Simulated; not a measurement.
This concerns the energy of the reaction as written. Reaction: 3/2 cell B → cell A. A negative value means that the right-hand side lies lower.

Cell A: a sheet of composition Si6, 6 atoms, square cell of 5.57 Å (31.1 Å²), symmetry P-42₁m, 2.0 Å thick under 15 Å of vacuum, in-plane vectors relaxed; planes from bottom to top: Si2 × 3; a model cell; spin state with PBE: run without spin, k-point mesh 6×6×1.
```yaml
crystal:
  lattice:
    - [5.57335, 0.00000, 0.00000]
    - [0.00000, 5.57335, 0.00000]
    - [0.00000, 0.00000, 17.00320]
  atoms:
    - { symbol: Si, position: [0.00000, 0.00000, 0.50000] }
    - { symbol: Si, position: [0.50000, 0.50000, 0.50000] }
    - { symbol: Si, position: [0.14185, 0.64185, 0.55767] }
    - { symbol: Si, position: [0.85815, 0.35815, 0.55767] }
    - { symbol: Si, position: [0.35815, 0.14185, 0.44233] }
    - { symbol: Si, position: [0.64185, 0.85815, 0.44233] }
```

Cell B: a sheet of composition Si4, 4 atoms, square cell of 5.44 Å (29.5 Å²), symmetry P4/mmm, 0.0 Å thick under 17 Å of vacuum, in-plane vectors relaxed; planes from bottom to top: Si4, all atoms in one plane; a model cell; spin state with PBE: run without spin, k-point mesh 6×6×1.
```xyz
4
Lattice="5.4357 0.0000 0.0000 0.0000 5.4357 0.0000 0.0000 0.0000 16.8208" Properties=species:S:1:pos:R:3 pbc="T T T"
Si     4.3251     2.7179     8.4109
Si     1.1106     2.7179     8.4109
Si     2.7179     4.3251     8.4099
Si     2.7179     1.1106     8.4099
```

Plane-wave PAW calculations with the program, its default PAW set, cutoff 420 eV, 500 eV for r2SCAN. The structures are at rest with PBE; other levels are single points on them. Neutral cells; Fermi-Dirac smearing of at most 0.05 eV in the solids, energies taken to zero width. The lattices are those relaxed with PBE, so at other levels the solids can be strained, which adds to the spread. A dispersion term (D3(BJ), or D4 for r2SCAN) was computed beside these levels and is taken off wherever the name lacks it. No zero-point or thermal terms. The structures are the rest points that the relaxations reached, not proven lowest. The cells' k-point meshes differ in density, so the last digit is unsettled. Cell A has symmetry P-42₁m and got no random move, so less symmetric positions, which may lie lower, weren't tried. Cell B started buckled, with symmetry P-4m2, and relaxed to the flat sheet; it got no random move, so positions less symmetric than that start, which may lie lower, weren't tried.

What value does PBE give?

-0.90 eV, for 3/2 cell B → cell A.

What do the other levels give, and how wide is the spread?


```json
[
 {"Level": "r2SCAN", "value (eV)": "-0.91", "less PBE": "-0.01"}
]
```

The levels span only 0.01 eV, too little to tell them apart.
